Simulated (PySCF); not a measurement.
PySCF 2.14.0, WB97X/def2-svp: F/C=C1\C[SiH2]C=C1Cl, 14 atoms. The geometry is a generated start, not checked to be a minimum at this level.

```
Item                                          Result
-------------------------------  -------------------
task                             energy and gradient
method                                         wb97x
basis                                       def2-svp
mol.max_memory                               7000 MB
mf.init_guess                        minao (default)
mf.DIIS                              CDIIS (default)
mf.diis_space                            8 (default)
mf.conv_tol                          1e-09 (default)
mf.grids.level                           3 (default)
basis functions (reference run)                  150
grid points (reference run)                   181760
```

```xyz
14

F      2.8697    -1.0583    -0.3167
C      2.1976     0.0672    -0.0082
C      0.8614     0.0993     0.0163
C      0.0340    -1.1424    -0.3054
Si    -1.7938    -0.5904    -0.1363
C     -1.2869     1.1285     0.3167
C      0.0468     1.2725     0.3392
Cl     0.7537     2.7890     0.7358
H      2.8821     0.8770     0.1999
H      0.2413    -1.9488     0.4052
H      0.2206    -1.4860    -1.3279
H     -2.5197    -0.6296    -1.4304
H     -2.4910    -1.2738     0.9818
H     -2.0157     1.8957     0.5302
```
Charge 0, spin multiplicity 1.

The reference run uses exact four-centre integrals. Single runs; times are not shown.

Settings tried, all else as in the reference:
- density fitting
- density fitting, auxbasis = autoaux
- density fitting, auxbasis = def2-universal-jfit
- density fitting of J alone, exact K

### Question
Which of these stay within 1.0 meV/atom in energy, 10 meV/Å in forces (largest component) of the reference run?

### Answer
Within it: density fitting, auxbasis = autoaux; density fitting; density fitting of J alone, exact K. Outside: density fitting, auxbasis = def2-universal-jfit.

```csv
setting,energy against the reference,difference in forces (largest component)
"density fitting, auxbasis = autoaux",−0.027 meV/atom,1.8 meV/Å
density fitting,−0.20 meV/atom,0.90 meV/Å
"density fitting of J alone, exact K",−0.32 meV/atom,1.0 meV/Å
"density fitting, auxbasis = def2-universal-jfit",+1100 meV/atom,500 meV/Å
```

Total energies are compared; such shifts often cancel in part in energy differences. def2-universal-jfit is made for Coulomb alone and misses functions that exchange needs. Also tried and not ranked: density fitting, auxbasis = def2-universal-jkfit (same energy as a listed run); COSX exchange (sgx_fit, pjs) with fitted J, mf.with_df.grids_level_i = 1, mf.with_df.grids_level_f = 1 (gradient came out as NaN); COSX exchange (sgx_fit, pjs) with fitted J, mf.with_df.grids_level_i = 1, mf.with_df.grids_level_f = 2 (default) (gradient came out as NaN); COSX exchange (sgx_fit, pjs) with fitted J, mf.with_df.grids_level_i = 1, mf.with_df.grids_level_f = 3 (gradient came out as NaN); COSX exchange (sgx_fit, pjs) with fitted J, mf.with_df.grids_level_i = 1, mf.with_df.grids_level_f = 4 (gradient came out as NaN). The tolerance is a choice made for this comparison.
